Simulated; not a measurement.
A computed series for MgI2: response to strain

Base system: MgI$_{2}$ in the CdI2 type structure (space group P-3m1, No. 164; a = 4.1244 Å, c = 6.8311 Å; layered, stacked along the Cartesian z axis). Axes: x lies along a and z along c of the hexagonal cell.

Strains are applied to the cell and any free atomic positions relax; under biaxial strain the out-of-plane vector relaxes too.

Calculations: PBE-D3(BJ) (PAW, no spin-orbit coupling).

Notes on the quantities. pressure: mean of the normal stresses, compression positive.

```tsv
variant	out-of-plane strain	width of the top valence band	pressure	band gap	smallest direct gap
base	–	1.30 eV	0.00 GPa	3.52 eV	3.76 eV
biaxial strain −2.50 %, plane normal [001], relaxed out of plane	+1.34 %	1.51 eV	1.11 GPa	3.45 eV	3.86 eV
biaxial strain −2.00 %, plane normal [001], relaxed out of plane	+1.08 %	1.46 eV	0.87 GPa	3.48 eV	3.85 eV
biaxial strain −1.50 %, plane normal [001], relaxed out of plane	…	1.41 eV	0.64 GPa	3.50 eV	3.85 eV
biaxial strain −1.00 %, plane normal [001], relaxed out of plane	+0.52 %	1.36 eV	0.42 GPa	3.53 eV	3.84 eV
biaxial strain −0.50 %, plane normal [001], relaxed out of plane	+0.26 %	1.31 eV	0.20 GPa	3.55 eV	3.82 eV
biaxial strain +0.50 %, plane normal [001], relaxed out of plane	-0.27 %	1.31 eV	-0.20 GPa	3.48 eV	3.69 eV
biaxial strain +1.00 %, plane normal [001], relaxed out of plane	-0.56 %	1.32 eV	-0.38 GPa	3.44 eV	3.61 eV
biaxial strain +1.50 %, plane normal [001], relaxed out of plane	-0.84 %	1.33 eV	-0.56 GPa	3.41 eV	3.54 eV
biaxial strain +2.50 %, plane normal [001], relaxed out of plane	-1.48 %	1.35 eV	-0.88 GPa	3.33 eV	…
```

### Question
Some entries are withheld; estimate them.

### Answer

- biaxial strain −1.50 %, plane normal [001], relaxed out of plane, out-of-plane strain: +0.81 %
- biaxial strain +2.50 %, plane normal [001], relaxed out of plane, smallest direct gap: 3.39 eV

With I present, leaving out spin-orbit coupling can change the band edges. No phonon test of stability was made.
